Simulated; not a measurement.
Response to strain in TiN

Take TiN in the rock salt structure (space group Fm-3m, No. 225; a = 4.247 Å; relaxed with 0.1 eV smearing) as the base. Axes: x, y, z lie along the cube axes.

Strains are applied to the cell and any free atomic positions relax; under biaxial strain the out-of-plane vector relaxes too; under stress the whole cell relaxes.

Levels (PAW, earlier PAW set): PBE (420 eV, spin-orbit coupling left out); r2SCAN (500 eV, no spin-orbit coupling).

The base cell above is that of PBE; each level relaxes its own structures.

Notes on the quantities. energy relative to the base: free energy F.

| case | energy relative to the base, PBE | energy relative to the base, r2SCAN |
|---|---|---|
| biaxial strain −0.85 %, plane normal [001], relaxed out of plane | +2.9 meV/atom | +3.1 meV/atom |
| isotropic strain −5.31 % | +0.250 eV/atom | +0.264 eV/atom |
| isotropic strain −4.85 % | +0.206 eV/atom | +0.217 eV/atom |
| isotropic strain −4.26 % | +155 meV/atom | +164 meV/atom |
| isotropic strain −1.15 % | +10 meV/atom | +11 meV/atom |
| uniaxial strain ε_yy = +0.33 % | +0.2 meV/atom | +0.2 meV/atom |
| uniaxial strain ε_zz = −4.01 % | +33 meV/atom | +34 meV/atom |
| strain tensor (xx, yy, zz, yz, xz, xy) = (−0.52, +1.59, −0.54, +0.06, +0.63, +0.54) % | +5.4 meV/atom | +5.8 meV/atom |
| uniaxial stress, 2 GPa tension along z | +0.2 meV/atom | +0.2 meV/atom |
| tensor shear ε_xy = +2.74 % | +15 meV/atom | +16 meV/atom |
| strain tensor (xx, yy, zz, yz, xz, xy) = (+1.42, −1.36, −1.87, −0.62, +0.79, −1.18) % | +16 meV/atom | +18 meV/atom |
| tensor shear ε_xy = +1.78 % | +6.3 meV/atom | +6.8 meV/atom |

The two levels differ by at most about 13 meV/atom. They put the cases in the same order.

Beyond what the load breaks, stability against distortions was not tested. All final runs are without spin polarisation. An odd electron count without spin: TiN.
